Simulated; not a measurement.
BP under load (space group Imm2), r2SCAN with spin-orbit coupling, rigid bands. Condition of this run: uniaxial stress along [110] of -20 GPa (compression positive) (the target of the relaxation). Band gap 0.49 eV, N_c = 1.63e19 cm⁻³ and N_v = 3.94e18 cm⁻³ at 300 K, conductivity masses along y (a = (0.07, 2.33, 2.23) Å; b = (2.33, 0.07, 2.23) Å; c = (2.40, 2.40, 0.00) Å) of 0.251 mₑ (electrons) and 0.261 mₑ (holes). Take k_BT = 0.02585 eV.

Task: What built-in voltage has an abrupt junction with N_A = 1e16 and N_D = 1e17 cm⁻³, all dopants ionised?

Result: V_bi = E_g/e − (k_BT/e) ln(N_c N_v/(N_A N_D)) = 0.49 − 0.02585 × 11.07 = 0.20 V, for the computed gap.

Task: What thermal injection velocity √(2k_BT/πm) limits a ballistic channel along the direction named?

Result: 1.07e7 cm/s for electrons and 1.05e7 cm/s for holes, a ratio of √(m_h/m_e) = 1.02, for dilute carriers.

Task: Find the intrinsic carrier density and the intrinsic Fermi level.

Result: n_i = √(N_c N_v) exp(−E_g/2k_BT) = 8.01e18 × exp(−9.48) = 6.1e14 cm⁻³. The level lies (k_BT/2) ln(N_v/N_c) = -18 meV from mid-gap (positive towards the conduction band). Each 0.1 eV added to the gap lowers n_i by a factor of 6.9.

Rigid bands with the computed gap; masses take one relaxation time for all states. Geometry: cell and atoms relaxed with PBEsol.
